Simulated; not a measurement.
**Converging the plane-wave cutoff: CuF (F-43m, 2 atoms in the cell)**

```yaml
crystal:
  lattice:
    - [0.00000, 2.41604, 2.41604]
    - [2.41604, 0.00000, 2.41604]
    - [2.41604, 2.41604, 0.00000]
  atoms:
    - { symbol: Cu, position: [0.00000, 0.00000, 0.00000] }
    - { symbol: F, position: [0.25000, 0.25000, 0.25000] }
```

Computed with PBEsol, default PAW files made with PBE (plane waves).

Base settings: basis.ecutwfc = 420 eV; kpoints.mp_grid.grid = 12 12 12; hamiltonian.xc = pbesol; hamiltonian.pseudopotentials = {kind: paw} (the program's default PAW files); scf.occupations.method = gaussian; scf.occupations.width = 0.1 eV.

The second cell is the first with its lattice scaled by 0.98.

The mesh stays at the base's, so the ladder's end is converged at best in this setting alone.

The first pressure column holds the program's estimate of the finite-basis (Pulay) stress, which hides part of the cutoff error; the other is without it.

Only quantities that move along the ladder and can be compared are tabulated.

The count of work is k-points × plane waves × bands × iterations; it is no time. 

The starting cell comes from a database of computed structures (which also holds hypothetical and non-ambient phases and stackings), without a prior relaxation at this level. Its lattice was rescaled by up to half a per cent. Spin polarisation is off, so a magnetic state, if there is one, cannot be reached. In the base run, with a pressure of about -3 GPa the cell is away from its equilibrium volume at this level. The run gives no clean gap (levels at the Fermi energy touch, overlap or are partly filled at this smearing), which alone does not show that the compound is a metal.

| basis.ecutwfc | free energy less the last step's (meV/atom) | energy of the compressed cell less the first (meV/atom) | pressure (GPa) | pressure without the Pulay estimate (GPa) | count of work / last |
|---|---|---|---|---|---|
| 145 eV | 71222.43 | 30.32 | 19.23 | -2511.55 | 0.085 |
| 170 eV | 31828.51 | 541.37 | 19.40 | -1278.91 | 0.11 |
| 190 eV | 17145.59 | -26.88 | 9.52 | -766.70 | 0.14 |
| 210 eV | 9049.75 | 8.04 | 2.61 | -454.94 | 0.17 |
| 230 eV | 4794.87 | -7.39 | -4.02 | -272.28 | 0.17 |
| 250 eV | 2499.51 | -8.13 | -5.33 | -160.66 | 0.20 |
| 295 eV | 536.85 | -11.96 | -4.19 | -46.54 | 0.20 |
| 335 eV | 126.89 | -6.93 | -3.22 | -15.15 | 0.20 |
| 380 eV | 23.73 | -5.26 | -3.01 | -5.53 | 0.22 |
| 420 eV | 6.07 | -5.29 | -3.05 | -3.62 | 0.26 |
| 460 eV | 2.48 | -5.36 | -3.06 | -3.19 | 0.29 |
| 505 eV | 1.57 | -5.36 | -3.06 | -3.10 | 0.35 |
| 565 eV | 1.11 | -5.37 | -3.06 | -3.08 | 0.42 |
| 630 eV | 0.89 | -5.39 | -3.06 | -3.07 | 0.46 |
| 735 eV | 0.70 | -5.39 | -3.06 | -3.08 | 0.60 |
| 840 eV | 0.31 | -5.40 | -3.07 | -3.09 | 0.71 |
| 1010 eV | 0.00 | -5.41 | -3.07 | -3.07 | 1.0 |

Coarsest basis.ecutwfc that holds the pressure without the Pulay estimate within 1 GPa of the last step, with all finer ones: 420 eV, at 0.26 of the last step's count of work; the step before is off by 2.5 GPa.

Coarsest basis.ecutwfc that holds the free energy within 5 meV/atom of the last step, with all finer ones: 460 eV, at 0.29 of the last step's count of work; the step before is off by 6.1 meV/atom.

Coarsest basis.ecutwfc that holds the pressure within 0.1 GPa of the last step, with all finer ones: 380 eV, at 0.22 of the last step's count of work; the step before is off by 0.16 GPa.

The energy difference between the two cells stays within 1 meV/atom of the last step's from 380 eV on, the total only from 630 eV on: much of the error is common to both cells and cancels.

At the lowest cutoff the pressure without the Pulay estimate lies 2510 GPa under the last step's, the usual sign of Pulay stress in an incomplete plane-wave basis.

Keys are those of the program.
